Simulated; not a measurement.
# A computed series for BiOF: response to strain

The parent structure is BiOF in a fluorite-like arrangement, with O and F each surrounded by four Bi (space group P4/nmm, No. 129; a = 3.970 Å, c = 5.744 Å). It is not the layered PbFCl-type structure of known BiOF, which has the same space group. Axes: x, y, z lie along a, b, c of the conventional cell.

Strains are applied to the cell and any free atomic positions relax; under biaxial strain the out-of-plane vector relaxes too.

The values are results of an electronic-structure code, PBEsol, PAW, cutoff 420 eV, no SOC, not measurements.

```tsv
change	band gap	volume per atom
base	2.55 eV	15.09 Å³
biaxial strain −4.74 %, plane normal [001], relaxed out of plane	2.72 eV	14.26 Å³
biaxial strain −1.74 %, plane normal [001], relaxed out of plane	2.73 eV	14.78 Å³
biaxial strain +2.68 %, plane normal [001], relaxed out of plane	…	…
uniaxial strain ε_zz = +0.80 %	2.59 eV	15.21 Å³
```

**Question.** Fill in the withheld entries from the trend.

**Answer.** 
- biaxial strain +2.68 %, plane normal [001], relaxed out of plane, band gap: 2.30 eV
- biaxial strain +2.68 %, plane normal [001], relaxed out of plane, volume per atom: 15.58 Å³

With Bi present, leaving out spin-orbit coupling can change the band edges. Stability against distortions was not tested. The base started in Pmn2_1 and relaxed to P4/nmm at this level.
